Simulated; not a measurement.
# (Ge)9/(GaAs)7 zinc blende (110) superlattice on Ge (the substrate's cell is 0.3 % off cubic on its mesh, so the two in-plane strains differ)

A (110) superlattice of 9 layers of Ge and 7 of GaAs (Ge in the diamond structure, GaAs in zinc blende), in-plane lattice that of Ge; the cell holds Ge18Ga7As7; the substrate's cell, relaxed on its own mesh, departs from cubic by 0.3 %.

Level of theory: PBE (plane waves to 420 eV, PAW). No spin–orbit coupling; PBE gaps are too small against experiment. Its k-point mesh 8×6×1, Fermi–Dirac width 0.01 eV.

```
Property                                                                                          Result
-----------------------------------------------------------------------  -------------------------------
period                                                                                           32.59 Å
in-plane lattice vector                                                                          4.078 Å
strain of bulk GaAs held on this lattice, in plane and along the normal  +0.37 and +0.09 %, then -0.12 %
PBE gap of the superlattice over the mesh and listed points off it                         under 0.05 eV
```

```yaml
crystal:
  lattice:
    - [4.07765, 0.00000, 0.00000]
    - [0.00000, 5.75065, 0.00000]
    - [0.00000, 0.00000, 32.58552]
  atoms:
    - { symbol: Ge, position: [0.00000, 0.99767, 0.00102] }
    - { symbol: Ge, position: [0.50000, 0.24696, 0.99922] }
    - { symbol: Ge, position: [0.50000, 0.48650, 0.06275] }
    - { symbol: Ge, position: [0.00000, 0.73668, 0.06242] }
    - { symbol: Ge, position: [0.00000, 0.98871, 0.12494] }
    - { symbol: Ge, position: [0.50000, 0.23895, 0.12537] }
    - { symbol: Ge, position: [0.50000, 0.48865, 0.18783] }
    - { symbol: Ge, position: [0.00000, 0.73901, 0.18764] }
    - { symbol: Ge, position: [0.00000, 0.98874, 0.25032] }
    - { symbol: Ge, position: [0.50000, 0.23914, 0.25032] }
    - { symbol: Ge, position: [0.50000, 0.48865, 0.31282] }
    - { symbol: Ge, position: [0.00000, 0.73901, 0.31300] }
    - { symbol: Ge, position: [0.00000, 0.98871, 0.37571] }
    - { symbol: Ge, position: [0.50000, 0.23895, 0.37528] }
    - { symbol: Ge, position: [0.50000, 0.48650, 0.43789] }
    - { symbol: Ge, position: [0.00000, 0.73668, 0.43823] }
    - { symbol: Ge, position: [0.00000, 0.99767, 0.49963] }
    - { symbol: Ge, position: [0.50000, 0.24696, 0.50143] }
    - { symbol: Ga, position: [0.50000, 0.50581, 0.56230] }
    - { symbol: As, position: [0.00000, 0.75855, 0.56361] }
    - { symbol: Ga, position: [0.00000, 0.01629, 0.62558] }
    - { symbol: As, position: [0.50000, 0.26538, 0.62584] }
    - { symbol: Ga, position: [0.50000, 0.51418, 0.68814] }
    - { symbol: As, position: [0.00000, 0.76374, 0.68784] }
    - { symbol: Ga, position: [0.00000, 0.01425, 0.75032] }
    - { symbol: As, position: [0.50000, 0.26370, 0.75032] }
    - { symbol: Ga, position: [0.50000, 0.51418, 0.81250] }
    - { symbol: As, position: [0.00000, 0.76374, 0.81281] }
    - { symbol: Ga, position: [0.00000, 0.01629, 0.87507] }
    - { symbol: As, position: [0.50000, 0.26538, 0.87481] }
    - { symbol: Ga, position: [0.50000, 0.50581, 0.93834] }
    - { symbol: As, position: [0.00000, 0.75855, 0.93704] }
```
